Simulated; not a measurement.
Consider Sn (space group I4_1/amd, No. 141; a = 5.950 Å, c = 3.214 Å; relaxed with 0.1 eV smearing). Axes: x, y, z lie along a, b, c of the conventional cell.

All numbers come from Kohn–Sham DFT with the PBE functional, run with PAW and 420 eV plane waves, no SOC, earlier PAW set.

Base values:

The pressure is 0.0 GPa.

Now apply this change: biaxial strain −0.45 %, plane normal [001], with c set to 3.219 Å (close to, but not fully at, its relaxed length).

Problem. What happens to the energy relative to the base and to the pressure?

Solution. The energy increases by 0.3 meV/atom; the pressure (mean of the normal stresses, compression positive) goes from zero to 0.4 GPa.

The strained c comes from a relaxation in a doubled cell on a different k-mesh; in the final primitive-cell run a compressive stress of 0.12 GPa remains along c, so this c doesn't give a reliable Poisson response. No phonon test of stability was made.
